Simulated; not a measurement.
CsCl-type AlPd (cell taken from a computed entry)

These are r²SCAN+rVV10 (plane waves, PAW) values and carry that method's errors.

Run with plane-wave cutoff 560 eV, 18×18×18 k mesh, Fermi–Dirac smearing 0.05 eV, scalar-relativistic PAW data made under PBE.

Cell: relaxed at this level.

```
Property                    Value
------------------  -------------
band gap            zero (no gap)
lattice constant a        3.044 Å
```

Note: the relaxation could not lower the start's symmetry, so the cell can be a saddle point above a distorted one.

Spin–orbit coupling is not included.
